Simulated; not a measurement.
Zinc-blende SiC under load (space group Imm2), the program with PBE with spin-orbit coupling, rigid bands. Condition of this run: uniaxial stress along [110] of -15 GPa (compression positive) (the target of the relaxation). Band gap 1.00 eV, N_c = 5.25e18 cm⁻³ and N_v = 2.29e19 cm⁻³ at 300 K, conductivity masses along x (a = (0.04, 2.22, 2.15) Å; b = (2.22, 0.04, 2.15) Å; c = (2.26, 2.26, 0.00) Å) of 0.247 mₑ (electrons) and 0.706 mₑ (holes). Take k_BT = 0.02585 eV.

Find the intrinsic carrier density and the intrinsic Fermi level.

n_i = √(N_c N_v) exp(−E_g/2k_BT) = 1.10e19 × exp(−19.34) = 4.4e10 cm⁻³. The level lies (k_BT/2) ln(N_v/N_c) = 19 meV from mid-gap (positive towards the conduction band). Each 0.1 eV added to the gap lowers n_i by a factor of 6.9.

A film of it is 5 nm thick, with its normal along x. Estimate the confinement energies in an infinite well.

ħ²π²/(2m t²) = 0.376 eV·nm²/(m/mₑ × t²) gives 60.9 meV for electrons and 21.3 meV for holes, so the gap would widen to about 1.08 eV. Finite barriers and nonparabolic bands lower this, and with several valleys or bands the heaviest mass along the normal sets the lowest level, not this average.

What built-in voltage has an abrupt junction with N_A = 1e16 and N_D = 1e17 cm⁻³, all dopants ionised?

V_bi = E_g/e − (k_BT/e) ln(N_c N_v/(N_A N_D)) = 1.00 − 0.02585 × 11.70 = 0.70 V, for the computed gap.

Rigid bands with the computed gap, which PBE puts too low, so the real intrinsic density is far lower and the built-in voltage higher; masses take one relaxation time for all states. Geometry: cell and atoms relaxed with PBEsol.
